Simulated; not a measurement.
Zinc-blende BN (lowered to R3m by tension along [111]), the program with PBE, rigid bands: Condition of this run: uniaxial stress along [111] of -45 GPa (compression positive) (the target of the relaxation). band gap 4.31 eV, N_c = 2.31e19 cm⁻³ and N_v = 5.18e19 cm⁻³ at 300 K, direction-averaged conductivity masses of 0.398 mₑ (electrons) and 0.713 mₑ (holes); under this tension holes are much heavier along [111] than across it. Take k_BT = 0.02585 eV.

A film of it is 8 nm thick. Estimate the confinement energies in an infinite well.

ħ²π²/(2m t²) = 0.376 eV·nm²/(m/mₑ × t²) gives 14.8 meV for electrons and 8.24 meV for holes, so the gap would widen to about 4.33 eV. Finite barriers and nonparabolic bands lower this, and with several valleys or bands the heaviest mass along the normal sets the lowest level, not this average.

Find the intrinsic carrier density and the intrinsic Fermi level.

n_i = √(N_c N_v) exp(−E_g/2k_BT) = 3.46e19 × exp(−83.36) = 2.2e-17 cm⁻³. The level lies (k_BT/2) ln(N_v/N_c) = 10 meV from mid-gap (positive towards the conduction band). Each 0.1 eV added to the gap lowers n_i by a factor of 6.9.

What thermal injection velocity √(2k_BT/πm) limits a ballistic channel?

8.53e6 cm/s for electrons and 6.37e6 cm/s for holes, a ratio of √(m_h/m_e) = 1.34, for dilute carriers and the direction-averaged masses; the hole value in a real channel depends strongly on its direction.

Rigid, parabolic bands with the computed gap; masses take one relaxation time for all states. Spin-orbit coupling is left out. Geometry: cell and atoms relaxed with PBEsol.
